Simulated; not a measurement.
## Pressure series in ZrSiO4

The parent structure is ZrSiO$_{4}$ (space group I4_1/amd, No. 141; a = 6.6776 Å, c = 6.0239 Å).

Cell and atoms are relaxed at each pressure.

Computed with PBE, PAW, 420 eV (scalar-relativistic without spin-orbit coupling), earlier PAW set.

Notes on the quantities. enthalpy: H = E + PV relative to the base's energy; band gap: an upper bound: an edge found on the path is not a true extremum; the base alone.

```tsv
variant	enthalpy	band gap	density
base	–	4.61 eV	4.53 g/cm³
pressure 9 GPa	+0.62 eV/atom	4.84 eV	4.72 g/cm³
pressure 18 GPa	+1.21 eV/atom	5.04 eV	…
pressure 60 GPa	+3.77 eV/atom	5.67 eV	5.48 g/cm³
```

Complete the table.


- pressure 18 GPa, density: 4.88 g/cm³

Load acts through the strain it causes; cell and atoms are relaxed under it. No phonon test of stability was made. No other phases were tried under pressure.
